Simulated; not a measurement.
A structure of (SrTiO3)4/(SrSnO3)4 cubic perovskite (001) superlattice on KTaO3 (SrSnO3 held in this type, which need not be the stable form; untilted and non-polar, as the cell's symmetry holds it, where a distortion can lie lower) off equilibrium:

```
CELL_PARAMETERS angstrom
      4.02460     0.00000     0.00000
      0.00000     4.02460     0.00000
      0.00000     0.00000    32.12886
ATOMIC_POSITIONS crystal
  Sr 0.00000 0.00000 0.00000
  O  0.50000 0.50000 0.00000
  Ti 0.50000 0.50000 0.06025
  O  0.50000 0.00000 0.06025
  O  0.00000 0.50000 0.06025
  Sr 0.00000 0.00000 0.12051
  O  0.50000 0.50000 0.12051
  Ti 0.50000 0.50000 0.18076
  O  0.50000 0.00000 0.18076
  O  0.00000 0.50000 0.18076
  Sr 0.00000 0.00000 0.24102
  O  0.50000 0.50000 0.24102
  Ti 0.50000 0.50000 0.30127
  O  0.50000 0.00000 0.30127
  O  0.00000 0.50000 0.30127
  Sr 0.00000 0.00000 0.36153
  O  0.50000 0.50000 0.36153
  Ti 0.50000 0.50000 0.42178
  O  0.50000 0.00000 0.42178
  O  0.00000 0.50000 0.42178
  Sr 0.00000 0.00000 0.48203
  O  0.50000 0.50000 0.48203
  Sn 0.50000 0.50000 0.54678
  O  0.50000 0.00000 0.54678
  O  0.00000 0.50000 0.54678
  Sr 0.00000 0.00000 0.61153
  O  0.50000 0.50000 0.61153
  Sn 0.50000 0.50000 0.67627
  O  0.50000 0.00000 0.67627
  O  0.00000 0.50000 0.67627
  Sr 0.00000 0.00000 0.74102
  O  0.50000 0.50000 0.74102
  Sn 0.50000 0.50000 0.80576
  O  0.50000 0.00000 0.80576
  O  0.00000 0.50000 0.80576
  Sr 0.00000 0.00000 0.87051
  O  0.50000 0.50000 0.87051
  Sn 0.50000 0.50000 0.93525
  O  0.50000 0.00000 0.93525
  O  0.00000 0.50000 0.93525
```

Method: PBE (plane waves to 420 eV, PAW). Spin–orbit coupling is left out; the runs are not spin-polarised. Its k-point mesh 6×6×1, Fermi–Dirac width 0.01 eV.

What forces act on the atoms (eV/Å, in the order given), and what is the pressure?


```csv
atom,Fx,Fy,Fz
Sr1,0.000,0.000,0.089
O2,0.000,0.000,-0.034
Ti3,0.000,0.000,-0.195
O4,0.000,0.000,0.044
O5,0.000,0.000,0.044
Sr6,0.000,0.000,0.001
O7,0.000,0.000,-0.032
Ti8,0.000,0.000,-0.001
O9,0.000,0.000,0.002
O10,0.000,0.000,0.002
Sr11,0.000,0.000,0.000
O12,0.000,0.000,0.000
Ti13,0.000,0.000,0.001
O14,0.000,0.000,-0.002
O15,0.000,0.000,-0.002
Sr16,0.000,0.000,-0.001
O17,0.000,0.000,0.032
Ti18,0.000,0.000,0.195
O19,0.000,0.000,-0.044
O20,0.000,0.000,-0.044
Sr21,0.000,0.000,-0.089
O22,0.000,0.000,0.034
Sn23,0.000,0.000,0.127
O24,0.000,0.000,-0.027
O25,0.000,0.000,-0.027
Sr26,0.000,0.000,-0.001
O27,0.000,0.000,-0.005
Sn28,0.000,0.000,0.002
O29,0.000,0.000,-0.001
O30,0.000,0.000,-0.001
Sr31,0.000,0.000,0.000
O32,0.000,0.000,0.000
Sn33,0.000,0.000,-0.002
O34,0.000,0.000,0.001
O35,0.000,0.000,0.001
Sr36,0.000,0.000,0.001
O37,0.000,0.000,0.005
Sn38,0.000,0.000,-0.127
O39,0.000,0.000,0.027
O40,0.000,0.000,0.027
```

Pressure: 0.34 GPa.
